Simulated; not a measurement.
Consider AlN in the wurtzite structure (space group P6_3mc, No. 186; a = 3.1298 Å, c = 5.0173 Å). Axes: x lies along a and z along c of the hexagonal cell.

(Cell as relaxed with PBE.)

Levels (PAW, earlier PAW set): PBE (420 eV, scalar-relativistic without spin-orbit coupling); r2SCAN (500 eV, no spin-orbit coupling).

Each level relaxes its own structure.

```csv
base,PBE,r2SCAN
volume per atom,10.64 Å³,10.40 Å³
lattice parameter a,313.0 pm,310.7 pm
band gap,4.04 eV,4.87 eV
```

Perturbation: strain tensor (xx, yy, zz, yz, xz, xy) = (+1.19, +2.48, +0.63, −0.17, +1.28, −0.79) %; the atoms relax in the strained cell.

| quantity | PBE | r2SCAN |
|---|---|---|
| shortest interatomic distance | 192.1 pm | ___ |
| stress (xx, yy, zz, yz, xz, xy; compression positive) | (-7.50, -10.41, -5.17, 0.45, -2.77, 1.80) GPa | ___ |
| band gap | 3.59 eV | ___ |
| energy relative to the base (free energy F) | +17 meV/atom | ___ |
| shift of the gap caused by the change | -0.45 eV | ___ |

Task: Given the PBE results, estimate those of r2SCAN.

Result: 
- shortest interatomic distance, r2SCAN: 190.7 pm
- stress (xx, yy, zz, yz, xz, xy; compression positive), r2SCAN: (-8.18, -11.38, -5.60, 0.49, -3.05, 1.98) GPa
- band gap, r2SCAN: 4.40 eV
- energy relative to the base (free energy F), r2SCAN: +18 meV/atom
- shift of the gap caused by the change, r2SCAN: -0.47 eV

PBE's shortest interatomic distance lies 1.45 pm above r2SCAN's (0.8 %); PBE's band gap lies 0.81 eV below r2SCAN's; PBE's energy relative to the base lies 1.1 meV/atom below r2SCAN's; PBE's shift of the gap caused by the change lies 0.027 eV above r2SCAN's. Neither level is exact; r2SCAN is the comparison here, not a measurement.

Stability against distortions was not tested.
